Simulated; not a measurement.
Rock-salt SiC (model structure): equilibrium lattice constant a by level of theory

No measured value is used here.

```
level (code)         value (Å)
-------------------  ---------
LDA             4.006
PBE             4.058
PBE-D3(BJ)      4.016
rVV10           4.078
r²SCAN          4.027
```

The program's density-functional and Hartree–Fock values are scalar-relativistic unless marked +SOC, with PAW data made under PBE.

A model structure was made by putting elements into a prototype or built by hand; it is no filed structure, need not be a known phase, and can be a saddle point held by its symmetry.

The program is a first-principles code.
